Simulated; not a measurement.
Start of a relaxation of InSe on InSe (facing atoms over hollows or bridges):

```xyz
8
Lattice="4.0291 0.0000 0.0000 -2.0145 3.4893 0.0000 0.0000 0.0000 31.8600" Properties=species:S:1:pos:R:3 pbc="T T T"
Se     2.0145     1.1631     9.0000
In     0.0000     2.3262    10.2800
In     0.0000     2.3262    13.1000
Se     2.0145     1.1631    14.3800
Se     0.0000     0.0000    17.4800
In     2.0145     1.1631    18.7600
In     2.0145     1.1631    21.5800
Se     0.0000     0.0000    22.8600
```

Method: PBE (plane waves to 420 eV, PAW). Spin–orbit coupling is left out. Its k-point mesh 9×9×1, Fermi–Dirac width 0.01 eV. A dipole correction is on.

Without a dispersion term the force test is met over a range of spacings. Held fixed: the whole cell; free forces relaxed under 0.012 eV/Å.

Q: What does it relax into, and how much energy is released?

A: The energy falls by 0.041 eV, and the end has space group P3m1, which the start had and the run cannot lower; the largest move of an atom within the cell is 0.508 Å (Se1).

```xyz
8
Lattice="4.0291 0.0000 0.0000 -2.0145 3.4893 0.0000 0.0000 0.0000 31.8600" Properties=species:S:1:pos:R:3 pbc="T T T"
Se     2.0145     1.1631     8.4919
In     0.0000     2.3262     9.7967
In     0.0000     2.3262    12.6181
Se     2.0145     1.1631    13.9230
Se     0.0000     0.0000    17.9370
In     2.0145     1.1631    19.2420
In     2.0145     1.1631    22.0633
Se     0.0000     0.0000    23.3680
```
